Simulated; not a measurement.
Start of a relaxation of (CdS)5/(CdSe)9 wurtzite (0001) superlattice on CdS:

```
CELL_PARAMETERS angstrom
      4.19629     0.00000     0.00000
     -2.09815     3.63410     0.00000
      0.00000     0.00000    50.16222
ATOMIC_POSITIONS crystal
  Cd 0.33333 0.66667 0.00000
  S  0.33333 0.66667 0.05119
  Cd 0.66667 0.33333 0.06807
  S  0.66667 0.33333 0.11926
  Cd 0.33333 0.66667 0.13614
  S  0.33333 0.66667 0.18733
  Cd 0.66667 0.33333 0.20421
  S  0.66667 0.33333 0.25540
  Cd 0.33333 0.66667 0.27228
  S  0.33333 0.66667 0.32347
  Cd 0.66667 0.33333 0.34035
  Se 0.66667 0.33333 0.39547
  Cd 0.33333 0.66667 0.41364
  Se 0.33333 0.66667 0.46876
  Cd 0.66667 0.33333 0.48694
  Se 0.66667 0.33333 0.54206
  Cd 0.33333 0.66667 0.56023
  Se 0.33333 0.66667 0.61535
  Cd 0.66667 0.33333 0.63353
  Se 0.66667 0.33333 0.68864
  Cd 0.33333 0.66667 0.70682
  Se 0.33333 0.66667 0.76194
  Cd 0.66667 0.33333 0.78012
  Se 0.66667 0.33333 0.83523
  Cd 0.33333 0.66667 0.85341
  Se 0.33333 0.66667 0.90853
  Cd 0.66667 0.33333 0.92671
  Se 0.66667 0.33333 0.98182
```

Calculation: PBE (plane waves to 420 eV, PAW). Spin–orbit coupling is left out. Its k-point mesh 9×9×1, Fermi–Dirac width 0.01 eV.

Held fixed: cell quantities a, b, angles; free forces relaxed under 0.02 eV/Å.

### Question
What does it relax into, and how much energy is released?

### Answer
The energy falls by 0.297 eV, and the end has space group P3m1, which the start had and the run cannot lower.

```
CELL_PARAMETERS angstrom
      4.19629     0.00000     0.00000
     -2.09815     3.63410     0.00000
      0.00000     0.00000    50.44009
ATOMIC_POSITIONS crystal
  Cd 0.33333 0.66667 0.00166
  S  0.33333 0.66667 0.05236
  Cd 0.66667 0.33333 0.06927
  S  0.66667 0.33333 0.12011
  Cd 0.33333 0.66667 0.13700
  S  0.33333 0.66667 0.18784
  Cd 0.66667 0.33333 0.20473
  S  0.66667 0.33333 0.25557
  Cd 0.33333 0.66667 0.27246
  S  0.33333 0.66667 0.32332
  Cd 0.66667 0.33333 0.34021
  Se 0.66667 0.33333 0.39325
  Cd 0.33333 0.66667 0.41383
  Se 0.33333 0.66667 0.46671
  Cd 0.66667 0.33333 0.48730
  Se 0.66667 0.33333 0.54019
  Cd 0.33333 0.66667 0.56078
  Se 0.33333 0.66667 0.61367
  Cd 0.66667 0.33333 0.63426
  Se 0.66667 0.33333 0.68715
  Cd 0.33333 0.66667 0.70774
  Se 0.33333 0.66667 0.76063
  Cd 0.66667 0.33333 0.78122
  Se 0.66667 0.33333 0.83411
  Cd 0.33333 0.66667 0.85470
  Se 0.33333 0.66667 0.90759
  Cd 0.66667 0.33333 0.92818
  Se 0.66667 0.33333 0.98105
```
